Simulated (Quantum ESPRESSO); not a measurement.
Input and output of a self-consistent single point for YTiGe (P4/nmm, 6 atoms in the cell) (Quantum ESPRESSO)

Computed with PBEsol, PseudoDojo standard norm-conserving (PBESOL) pseudopotentials (plane waves; Quantum ESPRESSO).

The input file:

```fortran
&control
   calculation = 'scf',
   prefix = 'YTiGe',
   outdir = './work',
   pseudo_dir = './',
   verbosity = 'high',
   tprnfor = .true.,
   tstress = .true.,
/
&system
   ibrav = 6,
   celldm(1) = 7.59870591,
   celldm(3) = 1.8844158583,
   nat = 6,
   ntyp = 3,
   ecutwfc = 85,
   occupations = 'smearing',
   smearing = 'fermi-dirac',
   degauss = 0.0073499,
/
&electrons
   conv_thr = 1.0d-9,
/
ATOMIC_SPECIES
Y     88.9058  Y.upf
Ge    72.6300  Ge.upf
Ti    47.8670  Ti.upf
ATOMIC_POSITIONS angstrom
Y     2.01053100    0.00000000    4.98589827
Y     0.00000000    2.01053100    2.59145473
Ge    2.01053100    0.00000000    1.94737972
Ge    0.00000000    2.01053100    5.62997328
Ti    0.00000000    0.00000000    0.00000000
Ti    2.01053100    2.01053100    0.00000000
K_POINTS automatic
6 6 3  0 0 0
```

The program printed (abridged):

```
     G-vector sticks info
     --------------------
     sticks:   dense  smooth     PW     G-vecs:    dense   smooth      PW
     Sum        1565    1565    437                87601    87601   13209

     bravais-lattice index     =            6
     lattice parameter (alat)  =       7.5987  a.u.
     unit-cell volume          =     826.7908 (a.u.)^3
     number of atoms/cell      =            6
     number of atomic types    =            3
     number of electrons       =        74.00
     number of Kohn-Sham states=           44
     kinetic-energy cutoff     =      85.0000  Ry
     charge density cutoff     =     340.0000  Ry
     scf convergence threshold =      1.0E-09
     mixing beta               =       0.7000
     number of iterations used =            8  plain     mixing
     Exchange-correlation= PBESOL
                           (   1   4  10   8   0   0   0)

     crystal axes: (cart. coord. in units of alat)
               a(1) = (   1.000000   0.000000   0.000000 )
               a(2) = (   0.000000   1.000000   0.000000 )
               a(3) = (   0.000000   0.000000   1.884416 )

     reciprocal axes: (cart. coord. in units 2 pi/alat)
               b(1) = (  1.000000  0.000000  0.000000 )
               b(2) = (  0.000000  1.000000  0.000000 )
               b(3) = (  0.000000  0.000000  0.530668 )

     ./Y.upf
     Pseudo is Norm-conserving + core correction, Zval = 11.0
     Using radial grid of 1746 points,  6 beta functions with:

     ./Ge.upf
     Pseudo is Norm-conserving + core correction, Zval = 14.0
     Using radial grid of 1560 points,  6 beta functions with:

     ./Ti.upf
     Pseudo is Norm-conserving + core correction, Zval = 12.0
     Using radial grid of 1586 points,  6 beta functions with:

     atomic species   valence    mass     pseudopotential
     Y                11.00    88.90580     Y ( 1.00)
     Ge               14.00    72.63000     Ge( 1.00)
   [... lines left out ...]
         5        Ti     tau(   5) = (   0.0000000   0.0000000   0.0000000  )
         6        Ti     tau(   6) = (   0.5000000   0.5000000   0.0000000  )

   Crystallographic axes

     site n.     atom                  positions (cryst. coord.)
         1        Y      tau(   1) = (  0.5000000  0.0000000  0.6580000  )
         2        Y      tau(   2) = (  0.0000000  0.5000000  0.3420000  )
         3        Ge     tau(   3) = (  0.5000000  0.0000000  0.2570000  )
         4        Ge     tau(   4) = (  0.0000000  0.5000000  0.7430000  )
         5        Ti     tau(   5) = (  0.0000000  0.0000000  0.0000000  )
         6        Ti     tau(   6) = (  0.5000000  0.5000000  0.0000000  )

     number of k points=    20  Fermi-Dirac smearing, width (Ry)=  0.0073
                       cart. coord. in units 2pi/alat
        k(    1) = (   0.0000000   0.0000000   0.0000000), wk =   0.0185185
        k(    2) = (   0.0000000   0.0000000   0.1768895), wk =   0.0370370
        k(    3) = (   0.0000000   0.1666667   0.0000000), wk =   0.0740741
   [... 17 lines left out ...]

     Dense  grid:    87601 G-vectors     FFT dimensions: (  48,  48,  90)

     Initial potential from superposition of free atoms

     starting charge      73.9873, renormalised to      74.0000
     Self-consistent Calculation

     iteration #  1     ecut=    85.00 Ry     beta= 0.70
     Davidson diagonalization with overlap

---- Real-time Memory Report at c_bands before calling an iterative solver
           256 MiB given to the printing process from OS
           219 MiB allocation reported by mallinfo(arena+hblkhd)
------------------
     ethr =  1.00E-02,  avg # of iterations =  2.1

     Threshold (ethr) on eigenvalues was too large:
     Diagonalizing with lowered threshold

     Davidson diagonalization with overlap

---- Real-time Memory Report at c_bands before calling an iterative solver
           277 MiB given to the printing process from OS
           228 MiB allocation reported by mallinfo(arena+hblkhd)
------------------
     ethr =  7.84E-04,  avg # of iterations =  2.4

     total energy              =    -757.06991641 Ry
     estimated scf accuracy    <       0.60336990 Ry

     iteration #  2     ecut=    85.00 Ry     beta= 0.70
     Davidson diagonalization with overlap

   [... lines left out ...]
------------------
     ethr =  8.15E-04,  avg # of iterations = 11.6

     total energy              =    -757.46174775 Ry
     estimated scf accuracy    <       0.05569420 Ry

   [... 8 blocks of this kind left out ...]

     iteration # 12     ecut=    85.00 Ry     beta= 0.70
     Davidson diagonalization with overlap

---- Real-time Memory Report at c_bands before calling an iterative solver
           303 MiB given to the printing process from OS
           282 MiB allocation reported by mallinfo(arena+hblkhd)
------------------
     ethr =  4.39E-12,  avg # of iterations =  6.6

     total energy              =    -757.47364309 Ry
     estimated scf accuracy    <          1.8E-09 Ry

     iteration # 13     ecut=    85.00 Ry     beta= 0.70
     Davidson diagonalization with overlap

---- Real-time Memory Report at c_bands before calling an iterative solver
           303 MiB given to the printing process from OS
           282 MiB allocation reported by mallinfo(arena+hblkhd)
------------------
     ethr =  2.41E-12,  avg # of iterations =  1.0
     End of self-consistent calculation

          k = 0.0000 0.0000 0.0000 ( 10931 PWs)   bands (ev):

   -44.0224 -43.9157 -29.5037 -29.4740 -20.5099 -20.5099 -20.4502 -20.3439
   -20.1258 -20.1258 -11.1286 -11.1282 -11.1236 -11.1141 -11.1133 -11.1133
   -11.1115 -11.1108 -11.1108 -11.1082  -9.6251  -9.5934  -9.5934  -9.4964
    -9.4964  -9.4822   3.0524   3.9958   8.3269  10.1754  10.9132  10.9132
    11.4598  11.4865  11.7156  12.0837  12.6145  12.6145  13.3037  13.9572
    13.9572  14.4430  14.7792  15.1725

     occupation numbers
     1.0000   1.0000   1.0000   1.0000   1.0000   1.0000   1.0000   1.0000
     1.0000   1.0000   1.0000   1.0000   1.0000   1.0000   1.0000   1.0000
     1.0000   1.0000   1.0000   1.0000   1.0000   1.0000   1.0000   1.0000
     1.0000   1.0000   1.0000   1.0000   1.0000   1.0000   1.0000   1.0000
     0.9999   0.9999   0.9991   0.9668   0.1262   0.1262   0.0001   0.0000
     0.0000   0.0000   0.0000   0.0000

          k = 0.0000 0.0000 0.1769 ( 10910 PWs)   bands (ev):

   -44.0224 -43.9157 -29.5040 -29.4738 -20.5099 -20.5099 -20.4502 -20.3439
   -20.1258 -20.1258 -11.1285 -11.1283 -11.1241 -11.1143 -11.1143 -11.1139
   -11.1117 -11.1098 -11.1098 -11.1081  -9.6190  -9.5943  -9.5943  -9.4956
    -9.4956  -9.4885   3.2735   3.7508   8.4080   9.5594  10.9995  10.9995
    11.7200  11.7314  11.7533  12.4185  12.4185  12.5208  12.5730  14.1062
    14.1062  14.7143  14.7143  15.0680

     occupation numbers
     1.0000   1.0000   1.0000   1.0000   1.0000   1.0000   1.0000   1.0000
     1.0000   1.0000   1.0000   1.0000   1.0000   1.0000   1.0000   1.0000
     1.0000   1.0000   1.0000   1.0000   1.0000   1.0000   1.0000   1.0000
     1.0000   1.0000   1.0000   1.0000   1.0000   1.0000   1.0000   1.0000
     0.9991   0.9990   0.9987   0.5062   0.5062   0.2692   0.1794   0.0000
     0.0000   0.0000   0.0000   0.0000

   [... 18 blocks of this kind left out ...]

     the Fermi energy is    12.4210 ev

!    total energy              =    -757.47364309 Ry
     estimated scf accuracy    <          8.9E-10 Ry
     smearing contrib. (-TS)   =      -0.01422042 Ry
     internal energy E=F+TS    =    -757.45942267 Ry

     The total energy is F=E-TS. E is the sum of the following terms:
     one-electron contribution =    -294.81532971 Ry
     hartree contribution      =     185.55746128 Ry
     xc contribution           =    -152.85444287 Ry
     ewald contribution        =    -495.34711137 Ry

     convergence has been achieved in  13 iterations

     Forces acting on atoms (cartesian axes, Ry/au):

     atom    1 type  1   force =     0.00000000    0.00000000   -0.00281409
     atom    2 type  1   force =     0.00000000    0.00000000    0.00281409
     atom    3 type  2   force =     0.00000000    0.00000000   -0.02776435
     atom    4 type  2   force =     0.00000000    0.00000000    0.02776435
     atom    5 type  3   force =     0.00000000    0.00000000    0.00000000
     atom    6 type  3   force =     0.00000000    0.00000000    0.00000000

     Total force =     0.039466     Total SCF correction =     0.000100

          total   stress  (Ry/bohr**3)                   (kbar)     P=       -7.20
  -0.00005095   0.00000000   0.00000000           -7.49        0.00        0.00
   0.00000000  -0.00005095   0.00000000            0.00       -7.49        0.00
   0.00000000   0.00000000  -0.00004491            0.00        0.00       -6.61

   JOB DONE.
```

The run converged in 13 iterations.

The starting cell comes from a database of published, mostly measured structures (it also holds non-ambient and calculated ones), without a prior relaxation at this level. Its lattice was rescaled by a random factor within 2.5 % of one. Spin polarisation is off.

Cost on one core of a shared machine: roughly 5 min.
